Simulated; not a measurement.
Cell and atoms of liquid or glassy (it is in mid-quench) Si₃₀N₄₁Al: The frame is taken from the quench, at a set temperature of 2392 K (mean kinetic temperature of the ramp that ends there 2758 K), run with the CHGNet potential and a short-range wall. N atoms were pushed apart under 1.9 Å during the dynamics, to hinder bonds among them. The volume is set by the preparation, not predicted. It is a model cell: composition and starting density were chosen by hand, and all elements were melted together. The stretch lasted under a few ps.

```xyz
72
Lattice="9.3184 0.0000 0.0000 0.0000 9.3184 0.0000 0.0000 0.0000 9.3184" Properties=species:S:1:pos:R:3 pbc="T T T"
Si     5.9416     2.0239     7.8292
Si     2.9494     1.3608     7.5939
Si     3.7233     4.8293     7.4612
Si     1.6606     8.4228     3.3870
Si     1.4919     6.0668     5.4317
Si     5.4384     6.8946     8.8639
Si     4.1383     6.5912     5.2843
Si     9.2357     8.1363     5.5680
Si     3.3049     4.1292     3.1992
Si     0.8877     8.3032     7.7508
Si     1.7259     1.5757     4.7940
Si     8.3239     3.6679     9.1766
Si     3.8145     0.3689     0.3618
Si     8.5007     5.8712     1.9468
Si     4.7568     8.8755     4.6939
Si     1.3797     1.8016     1.8482
Si     3.5974     6.2364     1.9005
Si     1.1718     7.5727     1.2287
Si     6.8043     1.4464     0.9011
Si     6.0132     4.8281     6.9804
Si     6.3719     2.0505     3.8155
Si     8.3979     9.2181     1.9360
Si     8.5162     6.1629     8.5806
Si     1.1744     3.0884     7.0211
Si     8.3612     3.7296     6.1979
Si     6.4990     8.2907     6.5258
Si     8.4600     0.9115     7.9504
Si     6.9255     6.5023     4.3818
Si     6.1678     4.2003     3.9617
Si     6.0125     8.0772     1.8393
N      4.3703     1.6938     8.6044
N      4.6679     5.6813     8.1845
N      2.9831     0.0177     4.5331
N      6.8184     2.7591     9.0953
N      2.8399     9.0034     8.2732
N      7.4171     3.2501     4.8177
N      3.9004     5.8420     3.4536
N      6.7766     0.6823     7.1490
N      7.7396     7.5519     5.3043
N      0.4252     4.5904     5.7293
N      2.5301     7.9797     1.7529
N      0.7342     9.2401     2.1985
N      1.1213     7.3877     6.4215
N      5.9167     5.5863     5.5399
N      9.1649     0.2160     6.5882
N      2.0395     1.8473     6.3649
N      4.9081     7.8513     6.4969
N      1.1032     6.8695     3.8591
N      2.3249     4.1351     8.1887
N      7.8743     4.9359     7.2835
N      7.0760     7.3740     8.4322
N      0.4945     7.1332     9.1058
N      3.0878     5.2636     5.9145
N      1.8863     2.5098     3.3818
N      5.8253     7.8181     3.6352
N      8.9149     2.7916     7.5853
N      0.2855     2.5888     0.6310
N      5.2247     3.3219     6.9730
N      5.4947     1.0451     4.6196
N      5.4749     0.4429     1.3112
N      7.8207     0.2619     0.2924
N      0.7466     0.1387     4.4368
N      7.0383     5.5281     3.1620
N      4.8711     6.8513     1.1418
N      7.9174     5.3152     0.4742
N      3.4124     4.4928     1.3572
N      7.4823     1.0870     2.7036
N      4.8043     3.4094     3.3411
N      0.6883     6.3963     2.2213
N      2.7464     1.6017     1.0328
N      7.9120     7.5734     1.8109
Al     2.0165     3.5826     0.4616
```

Method: PBE, scalar-relativistic without spin-orbit coupling (plane waves to 420 eV, PAW). Sampling: the zone centre alone; Fermi-Dirac width 0.1 eV; no spin polarisation.

Problem. What static pressure (without the ions' kinetic part) does the frame have on this sampling and cutoff?

Solution. 7.81 GPa

Problem. What forces act on the atoms?

Solution. 
```
atom     Fx     Fy     Fz
----  -----  -----  -----
Si1   -4.34  -0.39  -1.57
Si2    4.49  -3.53   4.74
Si3   -8.96  -8.97  -4.38
Si4    4.37   3.48   2.78
Si5    0.15  -4.39   0.27
Si6    2.64   2.44   0.54
Si7    1.56  -2.29  -1.75
Si8    1.07   5.93  -4.36
Si9   -0.12  -0.82  -2.69
Si10   3.41   2.43   3.08
Si11   0.97  -6.11  -5.25
Si12  -0.33  -2.07  -0.19
Si13  -0.36   2.68   1.49
Si14  -6.85   2.70   2.88
Si15  -1.06   2.75  -1.69
Si16  -2.10  -2.82   1.68
Si17  -3.36  -0.44  -1.30
Si18  -5.02   1.81  -3.51
Si19   0.13  -0.72   2.70
Si20   2.46  -1.21   2.38
Si21   2.48  -3.96  -0.59
Si22  -0.20  -0.62  -0.66
Si23  -3.34   3.52  -4.53
Si24   2.24   6.90   1.38
Si25  -0.98   1.74  -3.28
Si26   3.31   1.78   3.38
Si27  -3.80  -0.73   0.64
Si28  -4.23   4.71   1.22
Si29   0.08   4.17   1.42
Si30   0.35  -0.19   2.86
N31    0.05  -1.33  -2.89
N32    6.80   2.92   1.78
N33    1.82  -1.96  -1.64
N34    0.93   0.26   2.35
N35   -2.78   0.64  -1.17
N36   -1.94  -0.77  -1.15
N37   -0.83  -0.23   5.03
N38    0.65   0.37   0.74
N39   -0.02   1.49   3.13
N40    3.26  -1.50   0.45
N41   10.26  -1.41   2.59
N42   -1.65   1.42  -4.27
N43    0.80  -3.22  -0.72
N44   -1.59   0.93  -5.06
N45    1.94  -2.14   4.42
N46   -0.14   1.88  -0.30
N47   -1.98   0.24  -2.69
N48   -0.69  -1.32   1.51
N49   -2.08  -1.69  -4.14
N50   -3.41   1.57   2.43
N51   -1.77  -1.02  -2.80
N52    1.03   1.11  -3.94
N53   -0.08   2.96  -0.82
N54    0.15   2.27   0.91
N55   -1.36  -0.04   0.35
N56    0.18  -3.02   0.29
N57    0.88   2.61   1.33
N58   -0.14   3.41  -0.85
N59   -1.89  -2.54   2.64
N60   -3.40  -3.30  -0.70
N61    4.02   1.56  -2.49
N62   -3.23  -0.18   3.05
N63    3.28  -4.74  -4.10
N64    5.52   3.33  -2.43
N65    0.55  -5.67   2.96
N66   -2.68   1.64   2.10
N67   -1.52   3.41  -0.75
N68    5.23  -1.43   1.76
N69    1.66  -4.32   3.64
N70    0.15   0.20  -0.99
N71   -3.09   0.54   1.19
Al72   2.43  -0.72   1.54
```
(forces in eV/Å)
